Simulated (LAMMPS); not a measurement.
LAMMPS 22 Jul 2025, classical MD, Tersoff (SiO.tersoff): SiO2, 20109 atoms.

```text
units metal
atom_style atomic
read_data unit.data
replicate 12 12 12
pair_style tersoff
pair_coeff * * SiO.tersoff Si O
region ball sphere $(lx/2) $(ly/2) $(lz/2) $(lx/2.05) side out units box
delete_atoms region ball
change_box all x delta 0.0 $(lx) y delta 0.0 $(ly) z delta 0.0 $(lz) units box
velocity all create 3000 4928 dist gaussian loop geom
fix 1 all nve
fix 2 all langevin 1500 1500 0.04 9876 zero yes
timestep 0.001
thermo 100
run 300
reset_timestep 0
write_restart start.rst
```

```text
processors 4 4 4
read_restart start.rst
pair_style tersoff
pair_coeff * * SiO.tersoff Si O
neighbor 2.0 bin
neigh_modify every 1 delay 0 check yes
fix 1 all nve
timestep 0.001
thermo_style custom step temp pe etotal press
thermo_modify format float %.10g
thermo 100
group probe id 1:48
dump probe probe custom 1000000 forces.txt id fx fy fz
dump_modify probe sort id format float %.8g
run 600
```

```bash
# ahead of the timed run: OMP_NUM_THREADS=1 mpirun -np 48 lmp -in in.warm -log none -nocite
OMP_NUM_THREADS=1 mpirun -np 64 lmp -in in.lmp -log log.lammps -nocite
```

Hardware: Arm Neoverse V2, 96 cores on 1 socket, no SMT, 1 L3 cache group.

On 64 ranks this takes 1.7 s. Wall times, medians of two to five repeats, each run alone on the node (launch to exit). Processes are pinned to neighbouring cores unless said otherwise. The times hold for this build (PyPI wheel: MPICH, OPENMP and OPT packages). Scratch files lie in a memory file system. A preparatory run goes ahead and isn't timed.

Problem. Make this run faster without changing its result beyond 1.0 meV/atom in energy, 10 meV/Å in forces on 48 atoms, 0.20 meV an atom in drift of the total energy. Keep to 64 cores.

Solution. Several could match; the one computed here: going from processors = 4 4 4 to processors = 1 1 64, one of the fastest among the values tried that keep the result.

```diff
-processors 4 4 4
+processors 1 1 64
```

Time: 1.7 s to 0.81 s (2.1× as fast). The largest move is in other (Other): 1.2 s to 0.34 s. The slowest rank's pair time is 8.03 times the mean in the first run and 3.13 times in the second; the others wait. What the program resolved moves too: grid of ranks from 4 by 4 by 4 to 1 by 1 by 64. These two results differ by: energy equal as printed, forces on 48 atoms equal as printed, drift of the total energy equal as printed. Others tried: processors = 64 1 1 (0.81 s); processors = 8 8 1 (1.6 s); processors = * * 1 (1.6 s); processors = * * * (default) (1.7 s). Launch, exit and the like take 0.22 s of the 0.81 s.
